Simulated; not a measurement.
The parent structure is Mo in the bcc (W type) structure (space group Im-3m, No. 229; a = 3.1296 Å).

The other end (x = 1) is Cr in the bcc (W type) structure (space group Im-3m, No. 229; non-magnetic): 11.14 Å³/atom, gap zero.

Computed with PBEsol, without spin-orbit coupling.

Now apply this change: Cr replaces 50.0 % of the Mo, ordered in a cell of 4 atoms (starting symmetry Fd-3m) and fully relaxed.

Starting cell:

```
CrMo
1.0
   -2.98023    -2.98023     0.00000
   -2.98023     0.00000    -2.98023
    0.00000    -2.98023    -2.98023
Mo Cr
2 2
Direct
  0.00000   0.00000   0.00000
  0.25000   0.25000   0.25000
  0.50000   0.50000   0.50000
  0.75000   0.75000   0.75000
```

Task: What does the calculation give for the deviation of the volume from the linear and mixing energy after the change?

Result: The deviation of the volume from the linear (Vegard-type) interpolation is +0.7 %; the mixing energy amounts to +0.09 eV/atom (to 0.01 eV only: unlike meshes or grids).

These are small ordered cells, not random alloys; other orderings at the same x differ. Stability against distortions was not tested. Starting moments died away, wholly or in part, for x(Cr) = 0.5, 4 atoms, Fd-3m and Mo → Cr; another magnetic solution may exist. The final runs are not spin-polarised. Real Cr is antiferromagnetic at low temperature and ambient pressure, an order that this cell doesn't hold.
